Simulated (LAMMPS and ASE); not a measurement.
Interatomic potentials scored against PBE on 6 thermal frames of Sb (a7), 72 atoms, from CHGNet MD at 830 K and 0 GPa (started from the crystal; by its diffusion the run was liquid).

Reference: DFT, PBE, plane waves, the unnamed code's soft norm-conserving pseudopotentials, run with the unnamed code at one k-point, whose own sampling error enters the misses (most for metals); rms force 0.59 eV/Å, static pressure 0.4 GPa, which carries the basis error of a finite cutoff. Potentials ran in LAMMPS and ASE. The frames were drawn by MD with CHGNet 0.3.0, so they lie where that potential goes, which can favour it. The MPtrj networks were trained on PBE and PBE+U, and their training set holds relaxations of crystals, many of these compositions among them. Potentials trained on another functional, or fitted to measurement, also carry the gap between that and the reference.

- fitted Lennard-Jones: Lennard-Jones 12-6 pair potential, with sigma and epsilon fitted to these very forces
- SevenNet-l3i5: SevenNet-l3i5, trained on MPtrj
- CHGNet 0.3.0: CHGNet 0.3.0, trained on MPtrj (PBE and PBE+U)
- SevenNet-0: SevenNet-0, trained on MPtrj
- CHGNet r2SCAN: CHGNet transfer-learned on r2SCAN data

```tsv
potential	force RMSE (eV/Å)	RMSE over rms force	force correlation	relative energy RMSE (meV/atom)	static pressure miss (GPa)
SevenNet-l3i5	0.17	0.29	0.96	8.8	+0.3
SevenNet-0	0.20	0.34	0.94	7.9	-0.1
fitted Lennard-Jones	0.31	0.52	0.85	9.0	+0.1
CHGNet 0.3.0	0.32	0.55	0.85	8.4	-0.3
CHGNet r2SCAN	0.51	0.87	0.51	9.1	-0.9
```
